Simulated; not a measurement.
The starting structures come from a database of crystals and need not be the phases stable at ambient conditions.

Given:

```xyz
20
Lattice="5.1539 0.0000 0.0000 2.5766 4.8944 0.0000 -0.0028 -2.7150 8.5046" Properties=species:S:1:pos:R:3 pbc="T T T"
Li     5.1493     3.9133     1.2502
Li     2.5689     2.5544     5.5008
Li     5.1558     0.7955     3.3831
Li     2.5820    -0.5672     7.6303
Nb     5.1537     0.1541     0.0493
Nb     2.5742    -1.2024     4.3016
Nb     2.5753     1.9228     2.1746
Nb     5.1519     0.5641     6.4277
O      1.8963     0.1070     3.1008
O      1.6745     0.9395     0.4899
O      4.1591     0.5819     1.6116
O      6.0558     2.7081     2.6169
O      3.5704     2.3501     3.7369
O      4.4732    -1.2527     7.3522
O      3.2557     3.2314     0.9746
O      4.2491    -0.4193     4.7430
O      1.5813    -0.7756     5.8639
O      3.4774     1.3487     6.8691
O      6.1462     0.9931     7.9892
O      5.8292     1.8725     5.2252
```

This is a doubled cell of ferroelectric LiNbO3 (R3c); small noise in the coordinates lowers its detected space group to P1. The cell is taken as given; by r2SCAN its mean pressure is -5.4 GPa.

The numbers are results of r2SCAN (plane waves, PAW), not measurements.

The current runs along the normal of the first two printed vectors; no spin-orbit coupling. Scaled by the factor s: the length along the current (ions clamped). The meshes follow the cell: 8×8×4 and 8×6 across at s = 0.97, 8×8×4 and 8×6 across at s = 1.00, 8×6×4 and 8×6 across at s = 1.03.

| s | mean pressure (GPa) | band gap (eV) |
|---|---|---|
| 0.97 | 1.4 | ? |
| 1.00 | -5.4 | 3.84 |
| 1.03 | -11.0 | 3.68 |

Problem. Take the slope of the band gap against ln s from the two given rows, extrapolate to s = 0.97, and say what the run there gives.

Solution. Slope = (3.68 − 3.84) / ln 1.03 = -5.41 eV. The line gives 3.84 + (-5.41) × ln 0.97 = 4.00 eV. The run gives 3.98 eV, 0.02 eV under the line. The gaps are read on the k-meshes, and the mesh at s = 1.03 differs from the other two, so so small a miss need not be a true curvature.
